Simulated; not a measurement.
The reference is MoSe₂ in the 2H-MoS2 type structure (space group P6_3/mmc, No. 194; a = 3.305 Å, c = 13.096 Å; layered, stacked along the Cartesian z axis). Axes: x lies along a and z along c of the hexagonal cell.

Calculations: plane-wave PAW DFT at the r2SCAN+rVV10 level (unnamed code 500 eV), no spin-orbit coupling.

Before the change:

The shortest interatomic distance comes out as 2.528 Å and the band gap is 0.98 eV.

Perturbation: strain tensor (xx, yy, zz, yz, xz, xy) = (+0.45, +3.31, −0.99, −0.63, +1.74, −0.15) %, atoms relaxed at fixed cell.

Question: What does the calculation give for the shortest interatomic distance and band gap after the change?

Answer: The shortest interatomic distance rises by 0.004 Å, from 2.528 Å to 2.532 Å; the band gap shrinks by 0.13 eV to 0.85 eV.

Stability against distortions was not tested.
